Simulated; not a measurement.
Given:

```yaml
crystal:
  lattice:
    - [4.06413, 0.00000, 0.00000]
    - [-2.03207, 3.51964, 0.00000]
    - [0.00000, 0.00000, 9.55009]
  atoms:
    - { symbol: Se, position: [0.66667, 0.33333, 0.13563] }
    - { symbol: Bi, position: [0.33333, 0.66667, 0.30099] }
    - { symbol: Se, position: [0.00000, 0.00000, 0.50000] }
    - { symbol: Bi, position: [0.66667, 0.33333, 0.69901] }
    - { symbol: Se, position: [0.33333, 0.66667, 0.86437] }
```

No spin polarisation.

A single point on Bi2Se3 with a change (one layer a cell, next layer not shifted, start P-3m1), its geometry relaxed with PBEsol-D3(BJ).

Method: Kohn–Sham DFT with the r2SCAN functional, run with PAW and 500 eV plane waves, no spin-orbit coupling, earlier PAW set. Settings: 9×9×4 k-points, 0.05 eV Fermi–Dirac smearing.

Problem. What is the computed band gap?

Solution. 0.47 eV.

Problem. Estimate the width of the top valence band.

Solution. 1.86 eV.

Problem. Estimate the gap character (in this cell's own zone, which can be folded).

Solution. Direct at Γ.

Single points use the geometry relaxed with PBEsol-D3(BJ). With Bi present, leaving out spin-orbit coupling can change the band edges. Stability against distortions was not tested. The cell was made from Bi₂Se₃ in the Bi2Te3 type structure (space group R-3m, No. 166) by this change: the layers are restacked (one layer a cell, next layer not shifted, start P-3m1; a/√3 is a third of the long diagonal of a hexagonal layer's cell, and shifts in brackets are in units of the in-plane vectors) and relaxed.
